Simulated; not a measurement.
The reference is ZnSe in the zinc blende structure (space group F-43m, No. 216; a = 5.733 Å).

Structures relaxed with PBE/PAW, without spin-orbit coupling.

Base:

Simulated powder pattern, Cu Kα1, λ = 1.54056 Å (kinematic, ideal powder, no thermal factors, no anomalous dispersion; the 14 strongest lines at most, above 2 %, up to 2θ = 90°):

```json
[
 {"2θ (°)": "26.91", "I/Imax (%)": "100", "hkl": "(111)"},
 {"2θ (°)": "44.67", "I/Imax (%)": "74", "hkl": "(220)"},
 {"2θ (°)": "52.93", "I/Imax (%)": "44", "hkl": "(311)"},
 {"2θ (°)": "65.02", "I/Imax (%)": "12", "hkl": "(400)"},
 {"2θ (°)": "71.70", "I/Imax (%)": "17", "hkl": "(331)"},
 {"2θ (°)": "82.33", "I/Imax (%)": "24", "hkl": "(422)"},
 {"2θ (°)": "88.56", "I/Imax (%)": "13", "hkl": "(511)"}
]
```

Now apply this change: every lattice vector is stretched by 2.00 %; the atoms relax in the strained cell.

Task: Predict the new powder pattern.

Result: 
Simulated powder pattern, Cu Kα1, λ = 1.54056 Å (kinematic, ideal powder, no thermal factors, no anomalous dispersion; the 14 strongest lines at most, above 2 %, up to 2θ = 90°):

| 2θ (°) | d (Å) | I/Imax (%) | hkl |
|---|---|---|---|
| 26.38 | 3.376 | 100 | (111) |
| 43.75 | 2.067 | 75 | (220) |
| 51.81 | 1.763 | 45 | (311) |
| 63.59 | 1.462 | 12 | (400) |
| 70.08 | 1.342 | 18 | (331) |
| 80.38 | 1.194 | 24 | (422) |
| 86.39 | 1.125 | 13 | (333) |

The indices refer to the base's conventional cell; one index is shown for lines that coincide.

No phonon test of stability was made.
